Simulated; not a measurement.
Cell and atoms of liquid or glassy (it is in mid-quench) Ti24Si24O3: The frame is taken from the quench, at a set temperature of 1885 K (mean kinetic temperature of the ramp that ends there 2103 K), run with the CHGNet potential and a short-range wall. O atoms were pushed apart under 1.9 Å during the dynamics, to hinder bonds among them. The volume is set by the preparation, not predicted. It is a model cell: composition and starting density were chosen by hand, and all elements were melted together. Formal charges leave 186 electrons over. Levels lie close to the Fermi energy in this frame, and no moments were tried. The stretch lasted under a few ps.

```xyz
51
Lattice="9.2454 0.0000 0.0000 0.0000 9.2454 0.0000 0.0000 0.0000 9.2454" Properties=species:S:1:pos:R:3 pbc="T T T"
Ti     0.2723     4.9040     0.9595
Ti     6.3792     7.5036     7.2138
Ti     4.4077     5.3847     5.1230
Ti     3.8209     0.7048     7.1010
Ti     7.8702     2.0068     5.4370
Ti     5.7053     8.3273     3.2150
Ti     2.7228     7.4337     2.9423
Ti     1.1900     7.8027     5.2109
Ti     4.3612     2.2239     0.4367
Ti     2.0912     3.1015     8.3457
Ti     5.4500     6.3031     1.4093
Ti     0.4497     6.2617     7.7063
Ti     7.7853     7.4776     1.3744
Ti     4.0069     8.6133     0.9393
Ti     2.5530     2.4777     5.1347
Ti     4.7147     4.9621     8.3807
Ti     0.3593     4.4174     5.1014
Ti     9.0461     1.8723     0.6223
Ti     6.8133     4.6700     6.1359
Ti     1.9481     0.9641     2.1731
Ti     7.4595     4.5164     3.3453
Ti     6.5421     0.3080     9.0803
Ti     3.1851     7.5623     7.9239
Ti     6.6697     3.5295     0.6330
Si     5.4719     0.5818     5.1297
Si     4.1709     1.5235     3.2338
Si     8.4600     0.4336     2.7355
Si     1.0264     0.6333     4.5362
Si     2.3320     5.1561     6.5230
Si     2.7591     5.8488     0.7096
Si     5.3198     3.3192     4.3824
Si     8.9303     8.7658     8.4610
Si     2.2918     0.5996     8.9235
Si     0.2427     2.6707     2.9902
Si     6.9839     2.1662     7.6238
Si     7.4685     5.5465     8.3364
Si     3.7200     8.1175     5.1423
Si     2.3755     3.5225     1.7485
Si     4.4101     2.9506     6.8922
Si     2.3566     4.7609     3.4392
Si     1.3534     7.7879     0.7376
Si     9.1760     3.7922     7.6681
Si     4.8819     4.0829     1.9452
Si     7.8997     6.8276     4.4851
Si     6.2449     1.2776     1.9200
Si     8.1804     8.7132     5.9342
Si     0.3038     5.9225     3.1426
Si     0.8974     1.4988     6.9367
O      5.0142     5.9874     6.7381
O      5.0952     6.4692     3.3449
O      4.8586     7.9619     8.6142
```

Calculation: PBE, scalar-relativistic without spin-orbit coupling (plane waves to 420 eV, PAW). Sampling: one k-point at (1/4, 1/4, 1/4); Fermi-Dirac width 0.1 eV; no spin polarisation. One k-point is coarse where levels lie close to the Fermi energy, as here: forces can move by some tenths of an eV/Å on a denser mesh.

Problem. What static pressure (without the ions' kinetic part) does the frame have on this sampling and cutoff?

Solution. 3.09 GPa

Problem. Predict the force on each atom.

Solution. 
| atom | Fx | Fy | Fz |
|---|---|---|---|
| Ti1 | -0.50 | -0.53 | -1.13 |
| Ti2 | -0.32 | -0.53 | 0.18 |
| Ti3 | -1.17 | 1.74 | -2.35 |
| Ti4 | 0.14 | -1.03 | -0.24 |
| Ti5 | 0.46 | 0.31 | -2.15 |
| Ti6 | 0.55 | -0.66 | 0.43 |
| Ti7 | 0.37 | -1.63 | 0.43 |
| Ti8 | 0.89 | -4.74 | 1.17 |
| Ti9 | -1.07 | -0.76 | -0.88 |
| Ti10 | 1.59 | 1.08 | 0.96 |
| Ti11 | 0.19 | 1.35 | -0.58 |
| Ti12 | 0.14 | 1.18 | 0.24 |
| Ti13 | 2.23 | -0.18 | -0.25 |
| Ti14 | 0.14 | 1.55 | 1.35 |
| Ti15 | -0.07 | 1.32 | -0.96 |
| Ti16 | 0.00 | -0.72 | -0.36 |
| Ti17 | -0.94 | -0.39 | 0.87 |
| Ti18 | 0.30 | -0.18 | -1.38 |
| Ti19 | 0.42 | -0.72 | 0.68 |
| Ti20 | -0.06 | -0.82 | -0.03 |
| Ti21 | -0.74 | -0.46 | -0.35 |
| Ti22 | -0.86 | -1.89 | -0.67 |
| Ti23 | -1.54 | -1.89 | -2.18 |
| Ti24 | 2.83 | 0.23 | -1.77 |
| Si25 | 0.30 | 0.93 | 1.19 |
| Si26 | -0.22 | -0.96 | -0.99 |
| Si27 | -0.55 | -0.27 | 0.61 |
| Si28 | -0.81 | 2.46 | -0.98 |
| Si29 | 0.11 | -0.22 | -0.01 |
| Si30 | 0.45 | 0.16 | -0.56 |
| Si31 | 0.77 | -1.37 | -0.02 |
| Si32 | -0.51 | 0.02 | -0.54 |
| Si33 | -1.33 | 0.70 | 0.39 |
| Si34 | -0.52 | 1.00 | 1.27 |
| Si35 | -0.84 | 1.38 | 0.73 |
| Si36 | -0.62 | 0.21 | 3.12 |
| Si37 | 0.07 | 1.02 | 1.08 |
| Si38 | 0.36 | -3.01 | -3.26 |
| Si39 | 0.66 | 1.53 | 0.39 |
| Si40 | 0.32 | 1.99 | 2.76 |
| Si41 | -0.21 | -0.15 | -0.37 |
| Si42 | -2.23 | -0.26 | 0.11 |
| Si43 | -1.54 | -0.74 | 1.75 |
| Si44 | -0.63 | -0.41 | 1.05 |
| Si45 | 0.11 | 0.95 | 0.91 |
| Si46 | 0.25 | 0.49 | 0.13 |
| Si47 | 0.68 | 1.94 | 0.28 |
| Si48 | -1.04 | -0.58 | -0.27 |
| O49 | 2.10 | 1.17 | 0.99 |
| O50 | -0.62 | -0.35 | -0.12 |
| O51 | 2.53 | 0.77 | -0.67 |
(forces in eV/Å)
